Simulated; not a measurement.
Consider BiB in the zinc blende structure (space group F-43m, No. 216; a = 5.456 Å; a hypothetical phase, not in the database extracts checked).

Modification: a hydrostatic pressure of 50 GPa.

Levels (PAW): PBEsol (420 eV, scalar-relativistic without spin-orbit coupling); PBEsol+SOC (420 eV, noncollinear with spin-orbit coupling).

The geometry is relaxed with PBEsol.

```
Property                                    Value
----------------------------  -------------------
PBEsol valence-band top at Γ  0.00, 0.00, 0.00 eV
PBEsol pressure                         50.00 GPa
PBEsol band gap                           0.43 eV
```

Q: What does PBEsol+SOC give at this geometry for the valence-band top at Γ, pressure, hole mass and band gap?

A: The valence-band top at Γ (three highest Kramers pairs, from the VBM) changes from 0.00, 0.00, 0.00 eV to 0.00, 0.00, -1.18 eV; the pressure drops by 0.94 GPa, from 50.00 GPa to 49.06 GPa; the hole mass (degenerate bands, along [100]) comes out as 0.15, 0.75 mₑ (at Γ); the band gap decreases by 0.10 eV to 0.33 eV. The threefold valence maximum splits by Δso ≈ 1.18 eV.

Single points use the geometry relaxed with PBEsol. Differences between runs with and without spin-orbit coupling are approximate. With Bi present, leaving out spin-orbit coupling can change the band edges. Load acts through the strain it causes; cell and atoms are relaxed under it. Effective masses come from finite differences of ±0.01 Å⁻¹. No phonon test of stability was made. No other phases were tried under pressure.
